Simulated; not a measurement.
## CaSe: uniaxial strain ε_zz = +1.50 %

Consider CaSe in the rock salt structure (space group Fm-3m, No. 225; a = 5.9579 Å). Axes: x, y, z lie along the cube axes.

It is then changed as follows: uniaxial strain ε_zz = +1.50 %, all other strain components held at zero, atoms relaxed at fixed cell.

All numbers come from PBE (PAW; 420 eV plane waves; no spin-orbit coupling). Γ-centred 10×10×10 mesh, Fermi–Dirac width 0.05 eV.

The space group goes from Fm-3m (No. 225) to I4/mmm (No. 139) and the shortest interatomic distance is still 2.979 Å. The energy grows by 1.8 meV/atom and the band gap grows by 0.03 eV (2.08 eV → 2.11 eV). The gap character is indirect, Γ → X and the smallest direct gap decreases by 0.010 eV to 2.98 eV. The electron mass becomes 1.4 mₑ along k, 0.30 mₑ across (at X) (base: 1.4 mₑ along k, 0.29 mₑ across (at X)) and the valley order (the lowest conduction-band minima on the path, energy above the VBM, named in the base's zone) changes from X along ⟨100⟩ 2.08 eV; Γ 3.23 eV to X along [100] 2.11 eV; X along [001] 2.12 eV; Γ 3.15 eV. The stress (xx, yy, zz, yz, xz, xy; compression positive) is (-0.28, -0.28, -1.42, 0.00, 0.00, 0.00) GPa.

Final structure:

```yaml
crystal:
  lattice:
    - [0.00000, 2.97897, 3.02365]
    - [2.97897, 0.00000, 3.02365]
    - [2.97897, 2.97897, 0.00000]
  atoms:
    - { symbol: Ca, position: [0.00000, 0.00000, 0.00000] }
    - { symbol: Se, position: [0.50000, 0.50000, 0.50000] }
```

Effective masses come from finite differences of ±0.01 Å⁻¹. Along k means along the line from Γ to the band edge. Stability against distortions was not tested. Labels are those of the standard path for the cell's own space group.
